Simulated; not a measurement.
Terminations of the (000-1) surface of wurtzite GaN (N plane on top), measured from the surface '2x2 with 3 H on 4 top atoms'. Atoms come from or go to: Al: fcc Al, Ga: alpha gallium, H: ½ H2(g), In: tetragonal indium, Mg: hcp Mg, S: ⅛ S8(g), Si: silicon. ΔE is the energy of forming the row's surface from that one (negative: more stable at these reservoirs); the vacuum level's shift is aligned on the shared bottom. No zero-point or thermal terms. These are constructed structures in small cells; real faces may alloy, dewet or reconstruct in larger ones, and not all known structures of the face are among them. Slabs of about 14 Å, Fermi-Dirac smearing of 0.025 eV. Bottom of the slabs: H caps. Relaxed from the named starts with such symmetry as they have, on meshes of like density; energies extrapolated to zero smearing; spin only where a row says so; no spin-orbit coupling, no U. Brackets mark spin-polarised runs, whose order is one that fits the cell. Where a second, spin-polarised start was run, the lower counts. A dash marks a value that is undefined for that row (no clear gap, or no work function of a gapped slab) or was not read reliably on its mesh.

These are PBE (plane waves to 420 eV, PAW) values and carry that method's errors.

```json
[
 {"surface": "relaxed from the ideal N-terminated 1x1 [spin, 3.0 μB a cell]", "atoms added per 1x1": "-0.75 H", "ΔE per 1x1 (eV)": "…", "slab gap (eV)": "–", "shift of the vacuum level (eV)": "1.83", "work function (eV)": "5.67"},
 {"surface": "2x2 with 2 H on 4 top atoms [spin, 1.0 μB a cell]", "atoms added per 1x1": "-0.25 H", "ΔE per 1x1 (eV)": "0.59", "slab gap (eV)": "–", "shift of the vacuum level (eV)": "0.65", "work function (eV)": "4.60"},
 {"surface": "2x2 In adatom at T4 (3 In–N bonds formed)", "atoms added per 1x1": "-0.75 H, +0.25 In", "ΔE per 1x1 (eV)": "1.41", "slab gap (eV)": "–", "shift of the vacuum level (eV)": "0.45", "work function (eV)": "–"},
 {"surface": "2x2 Al adatom at T4 (3 Al–N bonds formed)", "atoms added per 1x1": "+0.25 Al, -0.75 H", "ΔE per 1x1 (eV)": "1.12", "slab gap (eV)": "0.65", "shift of the vacuum level (eV)": "0.09", "work function (eV)": "–"},
 {"surface": "2x2 Si adatom at T4 (3 N–Si bonds formed) [spin, 1.0 μB a cell]", "atoms added per 1x1": "-0.75 H, +0.25 Si", "ΔE per 1x1 (eV)": "1.26", "slab gap (eV)": "0.62", "shift of the vacuum level (eV)": "1.41", "work function (eV)": "–"},
 {"surface": "2x2 In adatom at H3", "atoms added per 1x1": "-0.75 H, +0.25 In", "ΔE per 1x1 (eV)": "…", "slab gap (eV)": "0.26", "shift of the vacuum level (eV)": "0.29", "work function (eV)": "–"},
 {"surface": "SH on every top atom [spin start, no net moment]", "atoms added per 1x1": "+0.25 H, +1 S", "ΔE per 1x1 (eV)": "1.55", "slab gap (eV)": "–", "shift of the vacuum level (eV)": "1.43", "work function (eV)": "–"},
 {"surface": "2x2 Al adatom at H3", "atoms added per 1x1": "+0.25 Al, -0.75 H", "ΔE per 1x1 (eV)": "…", "slab gap (eV)": "1.13", "shift of the vacuum level (eV)": "0.48", "work function (eV)": "–"},
 {"surface": "2x2 Ga adatom at T1 [spin, 2.0 μB a cell]", "atoms added per 1x1": "+0.25 Ga, -0.75 H", "ΔE per 1x1 (eV)": "1.51", "slab gap (eV)": "–", "shift of the vacuum level (eV)": "1.23", "work function (eV)": "5.11"},
 {"surface": "2x2 Mg adatom at T4 (3 Mg–N bonds formed) [spin, 1.0 μB a cell]", "atoms added per 1x1": "-0.75 H, +0.25 Mg", "ΔE per 1x1 (eV)": "1.13", "slab gap (eV)": "–", "shift of the vacuum level (eV)": "-0.94", "work function (eV)": "–"}
]
```

Question: Complete the blanks.

Answer: 
- relaxed from the ideal N-terminated 1x1 [spin, 3.0 μB a cell], ΔE per 1x1 (eV): 1.80
- 2x2 In adatom at H3, ΔE per 1x1 (eV): 1.29
- 2x2 Al adatom at H3, ΔE per 1x1 (eV): 0.81
